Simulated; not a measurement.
Electronic density of states of amorphous gallium oxide (Ga30O45), density 4.86 g/cm³, on a 2×2×2 Γ-centred mesh with a Gaussian width of 0.1 eV; energies count from the Fermi level, whose place inside the gap is arbitrary. Cell and mesh are small, so fine structure isn't converged. Calculation: PBE, scalar-relativistic without spin-orbit coupling (plane waves to 420 eV, PAW). Sampling: a 2×2×2 Γ-centred mesh; Fermi-Dirac width 0.02 eV; no spin polarisation. At PBE the levels at the filled edge of the gap are localised (band-tail or defect states), and the nearest spread-out levels lie 2.1 eV apart at the zone centre.

The cell was made by melting and quenching with the CHGNet potential and then relaxed with DFT. O atoms were pushed apart under 1.9 Å during the dynamics, to hinder bonds among them. It is the lowest in DFT energy of 2 quenches. It is a model cell: composition and starting density were chosen by hand, and all elements were melted together. No dispersion term was used. Its density started from a set value of 4.86 and ended at 4.86 g/cm³. The quench (nominally 88 K/ps over its main leg) was far faster than any real one, so the model tends to hold more defects than a real film. A cell of this size samples the disorder only roughly. The volume was held where the preparation left it, at a PBE pressure of 0.6 GPa. Stress components on the final sampling reach 2.1 GPa.

```csv
E - EF (eV),states/(eV atom)
-12.00,0.00
-11.90,0.00
-11.80,0.00
-11.70,0.00
-11.60,0.00
-11.50,0.00
-11.40,0.00
-11.30,0.00
-11.20,0.00
-11.10,0.00
-11.00,0.00
-10.90,0.00
-10.80,0.00
-10.70,0.00
-10.60,0.00
-10.50,0.00
-10.40,0.00
-10.30,0.00
-10.20,0.00
-10.10,0.00
-10.00,0.00
-9.90,0.00
-9.80,0.00
-9.70,0.00
-9.60,0.00
-9.50,0.00
-9.40,0.00
-9.30,0.00
-9.20,0.00
-9.10,0.00
-9.00,0.00
-8.90,0.00
-8.80,0.00
-8.70,0.00
-8.60,0.00
-8.50,0.00
-8.40,0.00
-8.30,0.00
-8.20,0.00
-8.10,0.01
-8.00,0.07
-7.90,0.17
-7.80,0.26
-7.70,0.28
-7.60,0.28
-7.50,0.23
-7.40,0.23
-7.30,0.31
-7.20,0.38
-7.10,0.37
-7.00,0.34
-6.90,0.36
-6.80,0.36
-6.70,0.33
-6.60,0.34
-6.50,0.31
-6.40,0.30
-6.30,0.34
-6.20,0.35
-6.10,0.26
-6.00,0.20
-5.90,0.23
-5.80,0.23
-5.70,0.20
-5.60,0.23
-5.50,0.28
-5.40,0.34
-5.30,0.41
-5.20,0.46
-5.10,0.47
-5.00,0.49
-4.90,0.49
-4.80,0.48
-4.70,0.55
-4.60,0.55
-4.50,0.56
-4.40,0.57
-4.30,0.55
-4.20,0.53
-4.10,0.54
-4.00,0.59
-3.90,0.60
-3.80,0.55
-3.70,0.54
-3.60,0.58
-3.50,0.60
-3.40,0.62
-3.30,0.65
-3.20,0.68
-3.10,0.70
-3.00,0.69
-2.90,0.67
-2.80,0.73
-2.70,0.76
-2.60,0.73
-2.50,0.70
-2.40,0.67
-2.30,0.72
-2.20,0.84
-2.10,0.91
-2.00,0.88
-1.90,0.84
-1.80,0.74
-1.70,0.74
-1.60,0.72
-1.50,0.62
-1.40,0.65
-1.30,0.64
-1.20,0.66
-1.10,0.54
-1.00,0.43
-0.90,0.34
-0.80,0.29
-0.70,0.13
-0.60,0.02
-0.50,0.00
-0.40,0.00
-0.30,0.00
-0.20,0.00
-0.10,0.00
0.00,0.00
0.10,0.00
0.20,0.00
0.30,0.00
0.40,0.00
0.50,0.00
0.60,0.01
0.70,0.02
0.80,0.01
0.90,0.00
1.00,0.00
1.10,0.00
1.20,0.00
1.30,0.00
1.40,0.00
1.50,0.01
1.60,0.04
1.70,0.05
1.80,0.05
1.90,0.04
2.00,0.02
2.10,0.03
2.20,0.05
2.30,0.05
2.40,0.08
2.50,0.09
2.60,0.07
2.70,0.07
2.80,0.04
2.90,0.04
3.00,0.05
3.10,0.06
3.20,0.10
3.30,0.13
3.40,0.16
3.50,0.15
3.60,0.16
3.70,0.17
3.80,0.19
3.90,0.19
4.00,0.16
4.10,0.21
4.20,0.25
4.30,0.24
4.40,0.26
4.50,0.22
4.60,0.23
4.70,0.20
4.80,0.19
4.90,0.26
5.00,0.28
5.10,0.29
5.20,0.34
5.30,0.35
5.40,0.29
5.50,0.28
5.60,0.29
5.70,0.26
5.80,0.26
5.90,0.31
6.00,0.33
6.10,0.30
6.20,0.30
6.30,0.35
6.40,0.40
6.50,0.40
6.60,0.36
6.70,0.33
6.80,0.34
6.90,0.31
7.00,0.35
7.10,0.40
7.20,0.41
7.30,0.38
7.40,0.34
7.50,0.36
```

The level gap on this mesh is 1.46 eV; the broadening fills part of it in the curve.
